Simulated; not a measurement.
Defect migration in theta Al2O3: interstitial F, charge state -1. Level of theory: PBE, PAW (plane waves to 420 eV).

120-site cell at the relaxed PBE lattice, the Γ point alone, smearing 0.01 eV, spin-restricted, no finite-size correction. Static, classical nuclei. The host's phase is taken as given; its stability against other phases was not computed. The charge state is imposed; whether it is stable for some Fermi level was not computed. Sites that were not tried may lie lower.

Barriers: single points on a 2×2×2 k-point mesh shifted by half a step at the bands' geometries.

Relaxed starting cell (atoms counted from 1):

```
CELL_PARAMETERS angstrom
     11.93380     0.00000     0.00000
      0.00000     8.82269     0.00000
     -2.74920     0.00000    11.00407
ATOMIC_POSITIONS crystal
  Al 0.08896 0.99956 0.40145
  Al 0.08379 0.99955 0.89853
  Al 0.08780 0.33359 0.39832
  Al 0.09131 0.33321 0.89724
  Al 0.08781 0.66554 0.39832
  Al 0.09133 0.66591 0.89725
  Al 0.40540 0.15687 0.09962
  Al 0.41104 0.16588 0.60136
  Al 0.40992 0.49958 0.10133
  Al 0.41163 0.49956 0.59985
  Al 0.40541 0.84230 0.09962
  Al 0.41105 0.83325 0.60136
  Al 0.15235 0.16837 0.16207
  Al 0.15935 0.16731 0.66001
  Al 0.15594 0.49956 0.15853
  Al 0.15774 0.49956 0.65841
  Al 0.15234 0.83074 0.16208
  Al 0.15934 0.83182 0.66001
  Al 0.34019 0.99957 0.34226
  Al 0.34498 0.99957 0.84341
  Al 0.34096 0.33210 0.34033
  Al 0.34718 0.33642 0.83808
  Al 0.34097 0.66705 0.34032
  Al 0.34716 0.66272 0.83809
  O  0.11801 0.99955 0.05843
  O  0.15857 0.99957 0.55761
  O  0.15857 0.33120 0.05450
  O  0.15868 0.33384 0.55441
  O  0.15858 0.66791 0.05451
  O  0.15869 0.66529 0.55442
  O  0.33827 0.16633 0.44686
  O  0.35363 0.17745 0.93727
  O  0.33967 0.49957 0.44437
  O  0.34291 0.49956 0.94330
  O  0.33827 0.83281 0.44686
  O  0.35363 0.82169 0.93728
  O  0.17189 0.99955 0.28748
  O  0.17564 0.99956 0.79045
  O  0.17048 0.33518 0.28439
  O  0.17483 0.33410 0.78315
  O  0.17049 0.66395 0.28440
  O  0.17483 0.66503 0.78315
  O  0.32444 0.17324 0.22221
  O  0.32589 0.16648 0.71210
  O  0.32432 0.49957 0.21485
  O  0.32779 0.49956 0.71371
  O  0.32446 0.82589 0.22221
  O  0.32590 0.83265 0.71211
  O  0.50603 0.99959 0.13344
  O  0.49634 0.99957 0.62785
  O  0.49215 0.32949 0.12924
  O  0.49605 0.33275 0.62692
  O  0.49215 0.66967 0.12924
  O  0.49605 0.66637 0.62692
  O  0.00425 0.16609 0.37458
  O  0.00360 0.16973 0.86768
  O  0.00256 0.49957 0.37156
  O  0.00600 0.49956 0.87108
  O  0.00426 0.83304 0.37458
  O  0.00360 0.82938 0.86768
  Al 0.58909 0.16598 0.39675
  Al 0.59082 0.16718 0.89796
  Al 0.58833 0.49955 0.39818
  Al 0.59585 0.49956 0.89792
  Al 0.58908 0.83314 0.39675
  Al 0.59080 0.83195 0.89796
  Al 0.91656 0.99956 0.10276
  Al 0.91085 0.99957 0.60196
  Al 0.90405 0.33571 0.10217
  Al 0.91081 0.33255 0.60216
  Al 0.90403 0.66342 0.10215
  Al 0.91080 0.66658 0.60216
  Al 0.66139 0.99956 0.15728
  Al 0.65872 0.99956 0.65781
  Al 0.65415 0.33185 0.15915
  Al 0.65879 0.33272 0.65751
  Al 0.65416 0.66728 0.15915
  Al 0.65879 0.66640 0.65751
  Al 0.84136 0.16652 0.34158
  Al 0.84194 0.16686 0.84120
  Al 0.83933 0.49957 0.34160
  Al 0.84327 0.49956 0.84010
  Al 0.84137 0.83262 0.34159
  Al 0.84194 0.83226 0.84120
  O  0.66303 0.16840 0.05389
  O  0.66037 0.16603 0.55362
  O  0.65913 0.49957 0.05598
  O  0.66052 0.49956 0.55396
  O  0.66302 0.83073 0.05389
  O  0.66037 0.83309 0.55362
  O  0.83991 0.99956 0.44591
  O  0.84424 0.99956 0.94589
  O  0.83972 0.33305 0.44642
  O  0.83846 0.33411 0.94431
  O  0.83972 0.66608 0.44642
  O  0.83844 0.66501 0.94430
  O  0.67491 0.16733 0.28526
  O  0.67509 0.16565 0.78336
  O  0.67089 0.49956 0.28452
  O  0.67643 0.49957 0.78182
  O  0.67490 0.83180 0.28526
  O  0.67508 0.83348 0.78335
  O  0.82762 0.99956 0.21606
  O  0.82698 0.99956 0.71553
  O  0.82327 0.33557 0.21775
  O  0.82688 0.33283 0.71534
  O  0.82327 0.66356 0.21775
  O  0.82688 0.66630 0.71534
  O  0.98972 0.17439 0.13644
  O  0.99579 0.16610 0.62926
  O  0.99190 0.49957 0.12734
  O  0.99497 0.49957 0.62934
  O  0.98971 0.82472 0.13643
  O  0.99579 0.83303 0.62926
  O  0.50377 0.99956 0.37227
  O  0.50820 0.99957 0.86871
  O  0.50455 0.33272 0.37272
  O  0.51036 0.33615 0.86638
  O  0.50455 0.66639 0.37273
  O  0.51035 0.66297 0.86639
  F  0.30472 0.99958 0.06082
```
Cell charge -1.

End state 1 differs by these moves (Å; atoms that move under 0.08 Å are left out):

```
atom  element     Δx     Δy     Δz
----  -------  -----  -----  -----
2          Al   0.12  -0.08   0.02
6          Al   0.02   0.09   0.03
7          Al   0.02   0.09   0.03
11         Al   0.12  -0.08   0.02
25          O   0.32   0.10   0.05
29          O  -0.18  -0.11   0.09
32          O  -0.18  -0.11   0.09
36          O   0.32   0.10   0.05
38          O   0.03   0.06  -0.14
42          O   0.02  -0.05  -0.06
43          O   0.02  -0.05  -0.06
47          O   0.03   0.06  -0.14
49          O  -0.12   0.03  -0.01
60          O  -0.12   0.03  -0.01
66         Al  -0.09   0.01  -0.01
67         Al  -0.09   0.01  -0.01
89          O  -0.09   0.02   0.00
92          O  -0.09   0.02   0.00
111         O  -0.05  -0.03   0.07
113         O   0.03   0.07  -0.06
116         O   0.03   0.07  -0.06
118         O  -0.05  -0.03   0.07
121         F  -0.98  -1.47  -1.34
```

Question: What is the computed forward and backward barriers to end state 1 (PBE, PAW)?

Answer: forward 0.64 eV, backward 0.64 eV; at the saddle point atom 121 has neighbours Al at 1.95, Al at 1.96, 2 Al at 2.53; 2 O at 2.21, 2 O at 2.51 Å. The check of the saddle point's order was inconclusive, and it lies on a symmetry element of the cell, where a band can be held.
